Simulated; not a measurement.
Cd2SnO4 (Imma, No. 74, 14 atoms in the cell; start mp-675857), treated with dielectric-dependent PBEsol hybrid (PAW).

Numerical settings: plane-wave cutoff 460 eV, 4×4×4 k mesh, Fermi–Dirac smearing 0.01 eV, exact-exchange fraction 0.190 as found, scalar-relativistic PAW data made under PBE.

Cell (relaxed with PBEsol):

```
CELL_PARAMETERS angstrom
     -3.19950     3.23536     4.71543
      3.19950    -3.23536     4.71543
      3.19950     3.23536    -4.71543
ATOMIC_POSITIONS crystal
  Cd 0.38986 0.13986 0.25000
  Cd 0.61014 0.86014 0.75000
  Cd 0.00000 0.00000 0.50000
  Cd 0.00000 0.50000 0.00000
  Sn 0.00000 0.50000 0.50000
  Sn 0.50000 0.50000 0.00000
  O  0.24979 0.28147 0.53168
  O  0.75021 0.71853 0.46832
  O  0.24979 0.71810 0.96832
  O  0.75021 0.28190 0.03168
  O  0.27289 0.28371 0.98918
  O  0.72711 0.71629 0.01082
  O  0.79453 0.28371 0.51082
  O  0.20547 0.71629 0.48918
```

Question: Predict the band gap and smallest direct gap on the k points sampled.

Answer: 
* **band gap**: 1.89 eV (on the SCF k mesh)
* **smallest direct gap on the k points sampled**: 1.91 eV

Note: cell and atoms aren't relaxed at this level (pressure -3.5 GPa).

Spin–orbit coupling is not included.

The computed numbers hold no vibrational or temperature effects.

A start named mp-… is a Materials Project structure, which need not be a measured phase.

The program is a code for electronic structure.
